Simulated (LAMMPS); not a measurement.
Symmetric tilt boundaries about [001] in Si (diamond structure) at 0 K, each the lowest of many starting structures.

Method: classical force field (static), pair style tersoff/mod/c, file Si.tersoff.modc, run in LAMMPS.

```
rotation (°)      energy   Σ  excess volume  plane
------------  ----------  --  -------------  -----
28.1          0.931 J/m²  17         0.03 Å  (410)
31.9          0.786 J/m²  53         0.00 Å  (720)
36.9          0.541 J/m²   5         0.09 Å  (310)
46.4          0.826 J/m²  29        -0.04 Å  (730)
53.1          0.553 J/m²   5         0.01 Å  (210)
67.4          0.860 J/m²  13         0.02 Å  (320)
71.1          0.910 J/m²  37         0.03 Å  (750)
73.7          0.768 J/m²  25        -0.05 Å  (430)
```

Caution (rows 28.1; 31.9; 36.9; 46.4; 67.4; 71.1; 73.7): the lowest energy was reached by under three starts, so a lower structure may have been missed.
